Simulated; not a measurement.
WSe2: W → Pt

Consider WSe2 in the 2H-MoS2 type structure (space group P6_3/mmc, No. 194; a = 3.300 Å, c = 13.147 Å; layered, stacked along the Cartesian z axis).

The change: full substitution W → Pt, then cell and atoms are relaxed.

Method: r2SCAN+rVV10 (PAW; 500 eV plane waves; without spin-orbit coupling), earlier PAW set. Settings: 15×15×4 k-points, 0.05 eV Fermi–Dirac smearing, for the changed cell.

The density grows by 0.18 g/cm³ (9.16 g/cm³ → 9.34 g/cm³) and the lattice parameter a increases by 0.291 Å, from 3.300 Å to 3.591 Å. The c/a ratio drops by 0.852 (3.985 → 3.133) and the space group stays P6_3/mmc (No. 194). The band gap changes from 1.12 eV to zero.

Cost of the whole job for the changed cell (relaxation, final SCF and bands): around 20 core-minutes (rough).

With W present, leaving out spin-orbit coupling can change the band edges. Whether these cells are dynamically stable was not tested. As relaxed here, PtSe2 is a hypothetical phase, not in the database extracts checked. All final runs are without spin polarisation. The cell of PtSe2 changed shape markedly on relaxing, but it kept the parent's space group and six Se neighbours around each metal atom. PtSe2 has a high density of states at the Fermi level and may be magnetic at this level.
